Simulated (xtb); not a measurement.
xtb 6.7.1, GFN1-xTB: Mo(NMe)(S)(OMe)(NMe2) (C[N]=[Mo](=[S])([O]C)[N](C)C), 21 atoms. The geometry is a generated start, not checked to be a minimum at this level.

```yaml
method: GFN1-xTB
"--acc": 1 (default)
"--etemp (K)": 300 (default)
detailed input (--input): "none: ANC optimiser, Lindh (1995) Hessian, microcycle=20, maxdispl=1.0, hlow=0.01 (default)"
basis_functions: 72
valence_electrons: 56
```

```xyz
21

Mo     0.4584     0.4420    -0.2916
N     -0.8819     1.1204    -1.1581
C     -1.8283     1.7678    -1.9786
H     -1.6784     1.5060    -3.0336
H     -2.8451     1.4700    -1.6977
H     -1.7475     2.8582    -1.8713
S      1.7109     2.0778     0.3853
O      1.5305    -0.7481    -1.0671
C      2.3360    -1.4558    -1.9396
H      2.5851    -0.8341    -2.8133
H      3.2704    -1.7509    -1.4357
H      1.8140    -2.3641    -2.2832
N     -0.3183    -0.2393     1.3146
C     -1.6475    -0.1293     1.8729
C      0.6185    -0.7573     2.2903
H     -2.0275    -1.1090     2.1951
H     -1.6420     0.5369     2.7478
H     -2.3163     0.2842     1.1179
H      0.6862    -0.0816     3.1604
H      0.3047    -1.7491     2.6493
H      1.6183    -0.8445     1.8364
```

Charge 0 and multiplicity 1 are set for this test and not shown to be the ground state.

The structure is relaxed from this start with --opt LEVEL for the levels crude, sloppy, loose, lax, normal, tight, vtight, extreme, once each. Up to the end of the extreme run atoms move by at most 0.91 Å along an axis.

Question: Choose the cheapest level whose final energy lies within 1 meV of that of extreme.

Answer: vtight: 153 cycles against 155, ending 0.0020 meV above.

```json
[
 {"level": "crude", "cycles": "5", "energy above the extreme run (meV)": "19", "gradient norm (eV/Å)": "0.12"},
 {"level": "sloppy", "cycles": "5", "energy above the extreme run (meV)": "19", "gradient norm (eV/Å)": "0.12"},
 {"level": "loose", "cycles": "8", "energy above the extreme run (meV)": "14", "gradient norm (eV/Å)": "0.088"},
 {"level": "lax", "cycles": "15", "energy above the extreme run (meV)": "7.2", "gradient norm (eV/Å)": "0.033"},
 {"level": "normal", "cycles": "23", "energy above the extreme run (meV)": "3.7", "gradient norm (eV/Å)": "0.032"},
 {"level": "tight", "cycles": "28", "energy above the extreme run (meV)": "3.6", "gradient norm (eV/Å)": "0.0074"},
 {"level": "vtight", "cycles": "153", "energy above the extreme run (meV)": "under 0.01", "gradient norm (eV/Å)": "0.0078"},
 {"level": "extreme", "cycles": "155", "energy above the extreme run (meV)": "—", "gradient norm (eV/Å)": "0.0014"}
]
```
